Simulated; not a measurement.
Take LaAlO₃ in the cubic perovskite structure (space group Pm-3m, No. 221; a = 3.8121 Å) as the base. Axes: x, y, z lie along the cube axes.

All numbers come from plane-wave PAW DFT at the PBE level (unnamed code 420 eV), no spin-orbit coupling, earlier PAW set.

Base values:

The pressure comes out as 0.00 GPa and the band gap is 3.50 eV.

Perturbation: biaxial strain +1.87 %, plane normal [110], relaxed out of plane (Cartesian); in-plane vectors clamped, the third vector and the atoms free.

Q: What does the calculation give for the ratio −ε⊥/ε∥, pressure and band gap after the change?

A: The ratio −ε⊥/ε∥ amounts to 0.51; the pressure (mean of the normal stresses, compression positive) goes from zero to -4.87 GPa; the band gap drops by 0.24 eV (3.50 eV → 3.26 eV).

No phonon test of stability was made. Many cubic perovskites are stable only at high temperature; tilts and polar distortions were not tested.
